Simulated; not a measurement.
Cost and result by functional for the adsorption energy of H on the unreconstructed (110) surface of CoAl (top plane Al + Co), one in a 2x2 cell, started at the site 'top Al' and held over it by symmetry, so this need not be a stable site, in the program (plane waves, PAW). Energies are against half an H2 molecule; positive means less stable than the gas. Single points on the PBE structure, on one kind of machine; costs are rough ratios of the slab run's core time (references not counted) to the cheapest single point. r2SCAN's cost holds its higher cutoff (500 against 420 eV). The yardstick is r2SCAN, the highest level run here, not a measurement. No spin polarisation.

| functional | relative cost | adsorption energy (eV) | less r2SCAN (eV) |
|---|---|---|---|
| RPBE | 1 | 0.90 | 0.09 |
| r2SCAN | 2 | 0.82 | 0.00 |
| PBE (the relaxed run's value) | – | 0.82 | 0.00 |

RPBE's value lies 0.09 eV above r2SCAN's; PBE's value differs from r2SCAN's by 0.00 eV. Closeness to the yardstick is no proof of accuracy.

The program is a quantum-chemistry and plane-wave code.
